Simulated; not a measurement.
The starting structures come from a database of crystals and need not be the phases stable at ambient conditions.

Crystal: Mg3Sb2 (P-3m1, not sure to be the ambient phase, 5 atoms a cell, 26.2 Å³ an atom); planes in its conventional cell.

All values below come from r2SCAN (plane waves, PAW).

No gap correction and no spin-orbit coupling; mid-gap values are interpolated between computed energies.

```csv
plane,area of the cell (Å²),mid-gap κ (1/Å),largest κ in the gap (1/Å)
(001),18.1,0.07,0.08
(100),33.1,[?],[?]
```

**Question.** The slowest decay depends on the direction. Supply the withheld values.

**Answer.** 
- (100), mid-gap κ (1/Å): 0.11
- (100), largest κ in the gap (1/Å): 0.12
